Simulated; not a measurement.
For NbNOF (model structure, started from the WNOF type, Pmmm, No. 47, 4 atoms in the cell), LDA (plane waves, PAW) gives:

```
Item                   Result
---------------  ------------
bulk modulus B0       150 GPa
cohesive energy  6.66 eV/atom
```

What does r²SCAN (PAW) give for the same quantities?


- bulk modulus: 139 GPa (falls by 7.3 %)
- cohesive energy: 5.36 eV/atom (decreases by 1.30 eV/atom)

Changes are worked out from the printed values.

Unless a cell is named, each level is at its own relaxed cell (LDA 15.19, r²SCAN 15.70 Å³/atom). The crystal was run without starting magnetic moments, though its cell holds an odd number of electrons; a magnetic state, which could lie lower, was not tried. The free atoms are spin-polarised.

Caveats: the bulk modulus is −V dP/dV from two relaxed cells at ±2 % in volume (LDA, r²SCAN). The program's density-functional and Hartree–Fock values are scalar-relativistic unless marked +SOC, with PAW data made under PBE.

A model structure was made by putting elements into a prototype or built by hand; it is no filed structure, need not be a known phase, and can be a saddle point held by its symmetry.
